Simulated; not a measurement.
Unnamed-code run on body-centred cubic Pt (a hypothetical phase; Pt is face-centred cubic in nature) with every second atom taken out (1 atom left in the cell): self-consistent single point.

Method of the run: LDA (PW92), PAW files made with PBE (plane waves; the unnamed code).

The change in words: 2 x 1 x 1 supercell, one Pt atom taken out, nothing relaxed; kpoints.mp_grid.grid: 15 15 15 → 8 15 15. Reference geometry:
```
CELL_PARAMETERS angstrom
     -1.57947     1.57947     1.57947
      1.57947    -1.57947     1.57947
      1.57947     1.57947    -1.57947
ATOMIC_POSITIONS crystal
  Pt 0.00000 0.00000 0.00000
```

Reference input (self-consistent single point, DFT, LDA (PW92), plane waves, PAW files made with PBE): basis.ecutwfc = 30.9 Ry; kpoints.mp_grid.grid = 15 15 15; hamiltonian.xc = lda; hamiltonian.pseudopotentials = {kind: paw} (the program's default PAW files); scf.occupations.method = fermi_dirac; scf.occupations.width = 0.0073 Ry. This run's input differs from it in these lines:

Unnamed-code input:
```diff
@@ -3,3 +3,3 @@
   lattice:
-    - [-1.579467, 1.579467, 1.579467]
+    - [-3.158934, 3.158934, 3.158934]
     - [1.579467, -1.579467, 1.579467]
@@ -7,3 +7,3 @@
   atoms:
-    - { symbol: Pt, position: [0.000000, 0.000000, 0.000000] }
+    - { symbol: Pt, position: [0.500000, 0.000000, 0.000000] }
 basis:
@@ -11,3 +11,3 @@
 kpoints:
-  mp_grid: { grid: [15, 15, 15] }
+  mp_grid: { grid: [8, 15, 15] }
 hamiltonian:
```

Output, abridged:

```
SCF iter   1: F=—  HF=-12244.767427 eV  |F-HF|=—  |Δ(HF+E_count)|=         —  Δρ=7.21e-2  dr2=1.76e0  ethr=3.10e-3  ⟨swp⟩=4.3  Hψ=31373  notcnv=0
all-band conjugate gradients solve this SCF's bands
preconditioner: auto → LDOS
SCF iter   2: F=—  HF=-12244.530957 eV  |F-HF|=—  |Δ(HF+E_count)|=   2.36e-1  Δρ=5.87e-2  dr2=8.97e-1  ethr=3.10e-3  ⟨swp⟩=2.4  Hψ=16301  notcnv=0
   [... lines left out ...]
SCF iter   5: F=—  HF=-12244.299755 eV  |F-HF|=—  |Δ(HF+E_count)|=   2.94e-4  Δρ=4.97e-4  dr2=2.97e-5  ethr=9.70e-6  ⟨swp⟩=2.3  Hψ=9067  notcnv=0
SCF iter   6: F=—  HF=-12244.299770 eV  |F-HF|=—  |Δ(HF+E_count)|=   1.45e-5  Δρ=1.32e-4  dr2=2.76e-6  ethr=1.65e-7  ⟨swp⟩=1.9  Hψ=8193  notcnv=0
SCF iter   7: F=—  HF=-12244.299771 eV  |F-HF|=—  |Δ(HF+E_count)|=   1.39e-6  Δρ=3.28e-5  dr2=1.63e-7  ethr=1.54e-8  ⟨swp⟩=1.9  Hψ=8345  notcnv=0
SCF iter   8: F=-12244.299771 eV  HF=-12244.299771 eV  |F-HF|=2.35e-9  |Δ(HF+E_count)|=   5.37e-8  Δρ=6.61e-6  dr2=4.36e-9  ethr=5.56e-10  ⟨swp⟩=4.7  Hψ=23834  notcnv=0
SCF 1 converged in 8 iterations: F = -12244.299771 eV  dr2 = 4.36e-9
Free energy (F): -12244.299771 eV
Internal energy: -12244.198015 eV  (E = F + TS)
E sigma→0 (E₀):  -12244.248893 eV
Entropy (-TS):   -0.101756 eV (-101.756 meV/atom)
Fermi energy:    7.093299 eV
--- Forces (eV/Å), atoms counted from 1 ---
  atom   1  Pt     0.00000000    -0.00000000    -0.00000000
--- Stress (GPa, compression-positive) ---
      -30.322367      -0.000023      -0.000023
       -0.000023     -13.040466      10.322433
       -0.000023      10.322433     -13.040466
  P = ⅓ Tr σ = -18.8011 GPa (-188.011 kbar)
  The stress holds the Pulay correction. Without it, at fixed plane waves, as pw.x and ABINIT print it: P = -18.8213 GPa
```

The run converged in 8 iterations. Against the reference run the free energy goes up by 1.84 eV/atom. This is not the formation energy of an isolated vacancy: in so small a cell, the periodic images of the missing atom empty every second (011) plane and leave separate sheets of Pt.

The starting cell comes from a database of computed structures (which also holds hypothetical and non-ambient phases and stackings), without a prior relaxation at this level. Its lattice was rescaled by up to half a per cent. Spin-orbit coupling is off. Spin polarisation is off.

The mesh has a lower symmetry than the crystal, so small forces and shears that the space group forbids can appear.
